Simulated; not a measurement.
Start from Na2S in the anti-fluorite structure (space group Fm-3m, No. 225).

```xyz
3
Lattice="0.0000 3.2840 3.2840 3.2840 0.0000 3.2840 3.2840 3.2840 0.0000" Properties=species:S:1:pos:R:3 pbc="T T T"
Na     1.6420     1.6420     1.6420
Na     4.9260     4.9260     4.9260
S      0.0000     0.0000     0.0000
```

Cartesian axes are those of the cell as printed.

Method: PBE (PAW; 420 eV plane waves; no spin-orbit coupling).

Before the change:

Valence-band top at Γ: 0.00, 0.00, 0.00 eV
Gap character: direct at Γ

The change: tensor shear ε_xy = +1.43 % (engineering shear γ = 0.0286); the atoms relax in the strained cell.

Problem. Predict the new valence-band top at Γ and gap character.

Solution. The valence-band top at Γ (three highest levels, from the VBM) becomes 0.00, -0.04, -0.07 eV (base: 0.00, 0.00, 0.00 eV); the gap character stays direct at Γ.

Gaps are read on the SCF mesh and a high-symmetry path. No phonon test of stability was made. k-point labels follow each cell's own Brillouin zone.
